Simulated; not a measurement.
Run on Rb₂Te (Fm-3m, 3 atoms in the cell): zone-centre phonon calculation.

Level of theory: LDA (PW92), default PAW files made with PBE (plane waves).

```xyz
3
Lattice="0.0000 4.2683 4.2683 4.2683 0.0000 4.2683 4.2683 4.2683 0.0000" Properties=species:S:1:pos:R:3 pbc="T T T"
Rb     2.1341     2.1341     2.1341
Rb     6.4024     6.4024     6.4024
Te     0.0000     0.0000     0.0000
```

Reference input (self-consistent single point, DFT, LDA (PW92), plane waves, default PAW files made with PBE): basis.ecutwfc = 420 eV; kpoints.mp_grid.grid = 5 5 5; hamiltonian.xc = lda; hamiltonian.pseudopotentials = {kind: paw} (the program's default PAW files); scf.occupations.method = fermi_dirac; scf.occupations.width = 0.05 eV. This run's input differs from it in these lines:

Input:
```diff
@@ -12,3 +12,3 @@
 kpoints:
-  mp_grid: { grid: [5, 5, 5] }
+  mp_grid: { grid: [7, 7, 7] }
 hamiltonian:
@@ -17,7 +17,7 @@
 scf:
-  occupations: { method: fermi_dirac, width: 0.05 }
-output:
-  forces: true
-  eigenvalues: true
-  stress: true
+  occupations: { method: fixed }
+phonons:
+  method: dfpt
+  dielectric: true
+  rigid_motions: translations
```

Output (repeated stretches shortened):

```
SCF iter   1: F=—  HF=-13171.711651 eV  |F-HF|=—  |Δ(HF+E_count)|=         —  Δρ=3.69e-3  dr2=1.21e-2  ethr=1.77e-3  ⟨swp⟩=5.9  Hψ=5651  notcnv=0  defer=102
all-band conjugate gradients solve this SCF's bands
preconditioner: auto → Resta (q_TF=auto, 2.118 Å⁻¹)
SCF iter   2: F=—  HF=-13171.709550 eV  |F-HF|=—  |Δ(HF+E_count)|=   2.10e-3  Δρ=1.90e-3  dr2=3.14e-3  ethr=3.57e-5  ⟨swp⟩=2.9  Hψ=2893  notcnv=0  defer=120
   [... lines left out ...]
SCF iter   5: F=—  HF=-13171.709244 eV  |F-HF|=—  |Δ(HF+E_count)|=   3.08e-6  Δρ=1.51e-5  dr2=8.48e-7  ethr=3.67e-8  ⟨swp⟩=2.9  Hψ=2131  notcnv=0  defer=41
SCF iter   6: F=—  HF=-13171.709306 eV  |F-HF|=—  |Δ(HF+E_count)|=   6.20e-5  Δρ=5.60e-6  dr2=4.98e-8  ethr=2.49e-9  ⟨swp⟩=3.0  Hψ=2157  notcnv=0  defer=9
SCF iter   7: F=—  HF=-13171.709306 eV  |F-HF|=—  |Δ(HF+E_count)|=   2.11e-8  Δρ=1.11e-6  dr2=3.31e-9  ethr=1.47e-10  ⟨swp⟩=3.0  Hψ=2396  notcnv=0  defer=9
SCF iter   8: F=-13171.709306 eV  HF=-13171.709306 eV  |F-HF|=1.46e-11  |Δ(HF+E_count)|=   7.26e-9  Δρ=3.20e-7  dr2=8.89e-11  ethr=1.00e-12  ⟨swp⟩=9.4  Hψ=10441  notcnv=0
SCF 1 converged in 8 iterations: F = -13171.709306 eV  dr2 = 8.89e-11
DFPT response loops at Γ: preconditioner auto → none (the input reference at scf.mixing.eps_inf says where Resta's filter doesn't serve); β = 0.50 …
── the response to a field inside a basis, on 8×8×8 k-points: an SCF that follows is theirs, and a resumed run solves both again ──
Crystal: 3 atoms, lattice volume = 155.519 Å³
Bands: 18, of which v1, the nominal top of the filled ones, is band 17 counted from 1 (16 counted from 0)
k-points: 60 of 512 (irreducible under 12 space group operations)
Initial density: handed on by an earlier stage of this run
Initial wavefunctions: pseudopotential atomic-orbital guess (no wavefunctions were taken with the density)
Eigensolver: Dense (60 Hₖ)
   [... lines left out ...]
Free energy (F): -13171.709306 eV
Fermi energy:    2.544768 eV
   [... lines left out ...]
      ω (cm⁻¹)  modes    IR ((D/Å)²/amu)
         65.91      3             0.0000
         74.06      2             2.4088
        100.49      1             1.2044
  optical modes at Γ + LO–TO along q̂ = [0.0000, 0.0000, 1.0000]:
      ω (cm⁻¹)  modes    IR ((D/Å)²/amu)
         65.91      3             0.0000
         74.06      2             2.4088
        100.49      1             1.2044
```

The run took 11 SCF iterations in all, over two self-consistent solutions (8 for the first).

Summary of the result:
| Item | Value |
|---|---|
| Free energy E − TS (on the zero of these files) | -13171.7093 eV |
| Top of the valence band (on the code's own zero) | 2.54 eV |
| Gap on the k-point mesh | 1.67 eV |
| Zone-centre frequencies (cm⁻¹; negative means imaginary) | 0, 0, 0, 66, 66, 66, 74, 74, 74 |
| ε∞, solved on 8×8×8 k-points and summed on 12×12×12, with an estimated error of 0.0085 (xx, yy, zz) | 3.58, 3.58, 3.58 |
| Born charges, from the same response, with an estimated error of 0.017 e (mean of the diagonal, e) | Rb 0.98, Rb 0.98, Te -1.95 |

The starting cell comes from a database of computed structures (which also holds hypothetical and non-ambient phases and stackings), without a prior relaxation at this level. Its lattice was rescaled by up to half a per cent. Spin-orbit coupling is off. The frequencies listed for the zone centre hold no LO-TO term.

Cost on one core of a shared machine: roughly 3 min.
